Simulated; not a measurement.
Consider BaTiO$_{3}$ (space group P4mm, No. 99; a = 3.973 Å, c = 4.112 Å). Axes: x, y, z lie along a, b, c of the conventional cell.

The values are results of r2SCAN/PAW, no SOC, earlier PAW set, not measurements.

Strains are applied to the cell and any free atomic positions relax; under biaxial strain the out-of-plane vector relaxes too; under stress the whole cell relaxes.

One change was made to it. Results:

```csv
quantity,base,after
smallest direct gap,2.70 eV,2.51 eV
energy relative to the base (free energy F),0 meV/atom,+3.1 meV/atom
```

Task: Name the change that was made.
(A) uniaxial strain ε_yy = +4.80 %
(B) biaxial strain −0.81 %, plane normal [001], relaxed out of plane
(C) uniaxial strain ε_xx = +0.43 %
(D) uniaxial stress, 3 GPa compression along z
(E) strain tensor (xx, yy, zz, yz, xz, xy) = (+0.12, −0.20, +0.56, −0.73, −0.37, +0.77) %

Result: D, uniaxial stress, 3 GPa compression along z. For comparison, the energy relative to the base in the other runs: uniaxial strain ε_xx = +0.43 % gives +0.2 meV/atom; uniaxial strain ε_yy = +4.80 % gives +24 meV/atom; biaxial strain −0.81 %, plane normal [001], relaxed out of plane gives +1.5 meV/atom; strain tensor (xx, yy, zz, yz, xz, xy) = (+0.12, −0.20, +0.56, −0.73, −0.37, +0.77) % gives +1.1 meV/atom.

The run under stress kept the P4mm symmetry, so the polar axis stayed along the compressed z axis and could not turn into the plane, as it may in a real crystal. Stability under load was not tested beyond this relaxation. The final runs are not spin-polarised.
